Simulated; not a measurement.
This concerns the energy of configuration A over configuration B. The value is E(A) − E(B).

Cell A: a slab of Ti (hcp, P6₃/mmc) cut along (0001), 37 atoms, hexagonal cell of 8.82 Å (67.4 Å²), symmetry P3m1 within 0.02 Å, 8.4 Å thick under 17 Å of vacuum, in-plane vectors held at the crystal's; planes from bottom to top: Ti9 × 4 | W, its two faces unlike (dipole correction applied); added, foreign or displaced atoms, above the top plane: W bound to 3 Ti at 2.44 Å; spin state with PBE: run without spin, k-point mesh 5×5×1.
```xyz
37
Lattice="8.8196 0.0000 0.0000 -4.4098 7.6380 0.0000 0.0000 0.0000 25.2723" Properties=species:S:1:pos:R:3 pbc="T T T"
Ti     0.0116    -0.0067     8.1539
Ti    -0.0074     1.6930    10.3048
Ti     0.0027    -0.0016    12.8840
Ti     0.1327     1.7739    15.0465
Ti     7.3496     2.5594     8.1539
Ti    -1.4699     4.2338    10.3320
Ti     7.3496     2.5491    12.8840
Ti    -1.4699     4.2775    15.0086
Ti     5.8949     5.1008     8.1385
Ti    -2.9481     6.7941    10.3320
Ti     5.9239     5.1175    12.7156
Ti    -2.9102     6.7722    15.0086
Ti     2.9399    -0.0176     8.1385
Ti     2.9399     1.7002    10.2567
Ti     2.9399    -0.0510    12.7156
Ti     2.9399     1.7087    14.7650
Ti     1.4626     2.5418     8.1041
Ti     1.4724     4.2419    10.2567
Ti     1.4207     2.5176    12.6115
Ti     1.4797     4.2376    14.7650
Ti    -0.0152     5.1008     8.1385
Ti     0.0082     6.7941    10.3320
Ti    -0.0441     5.1175    12.7156
Ti    -0.0296     6.7722    15.0086
Ti     5.8681    -0.0067     8.1539
Ti     5.8872     1.6930    10.3048
Ti     5.8770    -0.0016    12.8840
Ti     5.7470     1.7739    15.0465
Ti     4.4171     2.5418     8.1041
Ti     4.4073     4.2419    10.2567
Ti     4.4590     2.5176    12.6115
Ti     4.4000     4.2376    14.7650
Ti     2.9399     5.1004     8.1041
Ti     2.9399     6.7979    10.3048
Ti     2.9399     5.1488    12.6115
Ti     2.9399     6.6361    15.0465
W      2.9399     3.3947    16.5315
```

Cell B: a slab of Ti (hcp, P6₃/mmc) cut along (0001), 37 atoms, hexagonal cell of 8.82 Å (67.4 Å²), symmetry P3m1 within 0.02 Å, 8.5 Å thick under 17 Å of vacuum, in-plane vectors held at the crystal's; planes from bottom to top: Ti9 × 4 | W, its two faces unlike (dipole correction applied); added, foreign or displaced atoms, above the top plane: W bound to 3 Ti at 2.45 Å; spin state with PBE: run without spin, k-point mesh 5×5×1.
```
CELL_PARAMETERS angstrom
      8.81956     0.00000     0.00000
     -4.40978     7.63796     0.00000
      0.00000     0.00000    25.27230
ATOMIC_POSITIONS crystal
  Ti 0.00082 0.99867 0.32210
  Ti 0.11301 0.22317 0.40595
  Ti 0.00041 0.99454 0.50325
  Ti 0.11371 0.22352 0.58502
  Ti 0.00082 0.33548 0.32210
  Ti 0.11078 0.55588 0.40905
  Ti 0.00041 0.33920 0.50325
  Ti 0.11418 0.55249 0.59622
  Ti 0.00000 0.66667 0.32309
  Ti 0.11078 0.88823 0.40905
  Ti 0.00000 0.66667 0.50961
  Ti 0.11418 0.89502 0.59622
  Ti 0.33118 0.99867 0.32210
  Ti 0.44349 0.22317 0.40595
  Ti 0.32747 0.99454 0.50325
  Ti 0.44315 0.22352 0.58502
  Ti 0.33333 0.33333 0.31856
  Ti 0.44349 0.55366 0.40595
  Ti 0.33333 0.33333 0.49553
  Ti 0.44315 0.55296 0.58502
  Ti 0.33118 0.66584 0.32210
  Ti 0.44612 0.88973 0.40758
  Ti 0.32747 0.66626 0.50325
  Ti 0.43495 0.88414 0.59212
  Ti 0.66667 0.00000 0.32205
  Ti 0.77694 0.22054 0.40758
  Ti 0.66667 0.00000 0.50936
  Ti 0.78252 0.23172 0.59212
  Ti 0.66799 0.33548 0.32210
  Ti 0.77844 0.55588 0.40905
  Ti 0.67213 0.33920 0.50325
  Ti 0.77165 0.55249 0.59622
  Ti 0.66799 0.66584 0.32210
  Ti 0.77694 0.88973 0.40758
  Ti 0.67213 0.66626 0.50325
  Ti 0.78252 0.88414 0.59212
  W  0.33333 0.33333 0.65568
```

Plane-wave PAW calculations with the program, its default PAW set, cutoff 420 eV, 500 eV for r2SCAN. The structures are at rest with PBE, within the held lattices; other levels are single points on them. Neutral cells; Fermi-Dirac smearing of at most 0.10 eV in the solids, energies taken to zero width. The lattices are those relaxed with PBE, so at other levels the solids can be strained, which adds to the spread. Larger cells are relaxed from a start prepared with the learned potential CHGNet, on a coarser mesh till forces fall under 0.03 eV/Å, which some starts already meet. A dispersion term (D3(BJ), or D4 for r2SCAN) was computed beside these levels and is taken off wherever the name lacks it. The PAW files were made for PBE and serve at the other functionals too. Space groups of crystals are read within 0.01 Å. No zero-point or thermal terms. No structure search was made; lower ones may exist. Spin-orbit coupling is left out. Values are for these cell sizes. Cell A has symmetry P3m1 within 0.02 Å and got no random move, so less symmetric positions, which may lie lower, weren't tried. Cell B has symmetry P3m1 within 0.02 Å and got no random move, so less symmetric positions, which may lie lower, weren't tried.

Question: Give the value at the level PBE.

Answer: -0.27 eV for A less B, so A lies lower.

Question: What do the other levels give, and how wide is the spread?

Answer: 
```json
[
 {"Functional": "r2SCAN", "value (eV)": "-0.23", "less PBE": "0.04"}
]
```

The levels shown span only 0.04 eV, too little to tell them apart.
